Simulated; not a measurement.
Start from HfC in the rock salt structure (space group Fm-3m, No. 225; a = 4.6513 Å; relaxed with 0.1 eV smearing).

Structures relaxed with Kohn–Sham DFT with the PBE functional, run with PAW and 420 eV plane waves, scalar-relativistic without spin-orbit coupling.

Base:

Simulated powder pattern, Cu Kα1, λ = 1.54056 Å (kinematic, ideal powder, no thermal factors, no anomalous dispersion; the 10 strongest lines at most, above 2 %, up to 2θ = 90°):

```
2θ (°)  I/Imax (%)    hkl
------  ----------  -----
33.34          100  (111)
38.68           64  (200)
55.86           44  (220)
66.63           44  (311)
70.01           15  (222)
82.97          7.3  (400)
```

Now apply this change: an isotropic linear strain of −2.00 %, atoms relaxed at fixed cell.

Task: Predict the new powder pattern.

Result: 
Simulated powder pattern, Cu Kα1, λ = 1.54056 Å (kinematic, ideal powder, no thermal factors, no anomalous dispersion; the 10 strongest lines at most, above 2 %, up to 2θ = 90°):

```tsv
2θ (°)	I/Imax (%)	hkl
34.04	100	(111)
39.51	64	(200)
57.10	44	(220)
68.18	44	(311)
71.66	15	(222)
85.05	7.3	(400)
```

The indices refer to the base's conventional cell; one index is shown for lines that coincide.

No phonon test of stability was made. All final runs are without spin polarisation.
